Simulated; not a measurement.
**Response to strain in CdS**

The parent structure is CdS in the zinc blende structure (space group F-43m, No. 216; a = 5.927 Å). Axes: x, y, z lie along the cube axes.

Strains are applied to the cell and any free atomic positions relax; under biaxial strain the out-of-plane vector relaxes too.

All numbers come from an electronic-structure code, PBE, PAW, cutoff 420 eV, no SOC.

Candidates:
(a) biaxial strain +1.00 %, plane normal [001], relaxed out of plane
(b) biaxial strain +2.00 %, plane normal [001], relaxed out of plane
(c) biaxial strain +1.50 %, plane normal [001], relaxed out of plane
(d) biaxial strain −1.50 %, plane normal [001], relaxed out of plane

### Question
Order them by out-of-plane strain, lowest first.

### Answer
(b) biaxial strain +2.00 %, plane normal [001], relaxed out of plane (-2.89 %), (c) biaxial strain +1.50 %, plane normal [001], relaxed out of plane (-2.15 %), (a) biaxial strain +1.00 %, plane normal [001], relaxed out of plane (-1.42 %), (d) biaxial strain −1.50 %, plane normal [001], relaxed out of plane (+2.08 %)

Whether these cells are dynamically stable was not tested.
